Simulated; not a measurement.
# Ir, response to strain

The parent structure is Ir in the fcc (Cu type) structure (space group Fm-3m, No. 225; relaxed with 0.1 eV smearing).

```
Ir
1.0
    0.00000     1.93563     1.93563
    1.93563     0.00000     1.93563
    1.93563     1.93563     0.00000
Ir
1
Direct
  0.00000   0.00000   0.00000
```

Cartesian axes are those of the cell as printed.

Strains are applied to the cell and any free atomic positions relax; under biaxial strain the out-of-plane vector relaxes too; under stress the whole cell relaxes.

All numbers come from PBE (PAW, scalar-relativistic without spin-orbit coupling), earlier PAW set.

Notes on the quantities. energy relative to the base: free energy F; pressure: mean of the normal stresses, compression positive.

```csv
change,energy relative to the base,pressure,space group,volume per atom
base,0 meV/atom,0.0 GPa,Fm-3m (No. 225),14.50 Å³
"biaxial strain +1.28 %, plane normal [001], relaxed out of plane",[?],-5.0 GPa,I4/mmm (No. 139),14.73 Å³
uniaxial strain ε_xx = −4.76 %,+66 meV/atom,19.7 GPa,I4/mmm (No. 139),13.81 Å³
tensor shear ε_yz = +0.39 %,+0.7 meV/atom,0.0 GPa,Immm (No. 71),14.50 Å³
tensor shear ε_xz = −0.55 %,[?],0.1 GPa,Immm (No. 71),14.50 Å³
"uniaxial stress, 2 GPa compression along x",+0.4 meV/atom,–,I4/mmm (No. 139),14.48 Å³
```

What belongs in the blanks?


- biaxial strain +1.28 %, plane normal [001], relaxed out of plane, energy relative to the base: +9.0 meV/atom
- tensor shear ε_xz = −0.55 %, energy relative to the base: +1.4 meV/atom

Beyond what the load breaks, stability against distortions was not tested. The final runs are not spin-polarised.
